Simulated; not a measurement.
Antifluorite Na2Te, treated with PBEsol+SOC (PAW).

Settings: plane-wave cutoff 520 eV, 8×8×8 k mesh, Fermi–Dirac smearing 0.01 eV, PAW data made under PBE.

Cell (measured lattice):

```xyz
3
Lattice="0.0000 3.6500 3.6500 3.6500 0.0000 3.6500 3.6500 3.6500 0.0000" Properties=species:S:1:pos:R:3 pbc="T T T"
Na     1.8250     1.8250     1.8250
Na     5.4750     5.4750     5.4750
Te     0.0000     0.0000     0.0000
```

### Question
Estimate the band gap that the calculation returns.

### Answer

- band gap: 1.72 eV (direct)

Note: cell and atoms aren't relaxed at this level (pressure -0.4 GPa).

The computed numbers hold no vibrational or temperature effects.

The result took about 50 core-seconds (a rough figure).

The program is a first-principles code.
